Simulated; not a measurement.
Take BaTe in the rock salt structure (space group Fm-3m, No. 225; a = 7.065 Å) as the base. Axes: x, y, z lie along the cube axes.

Level of theory: PBE, PAW, cutoff 420 eV, no SOC.

A first run, uniaxial strain ε_yy = +2.09 %, gives secant values C11 ≈ 58 GPa and C12 ≈ 9.3 GPa from its stress. A second run applies isotropic strain +2.56 %.

**Question.** What does linear elasticity predict for the bulk modulus −ΔP/(ΔV/V₀) in the second run, and what does the run give?

**Answer.** Linear elasticity: (C11 + 2 C12)/3 = 26 GPa. The run gives 23 GPa; any difference comes from nonlinear terms at these strains and numerical noise.

No phonon test of stability was made.
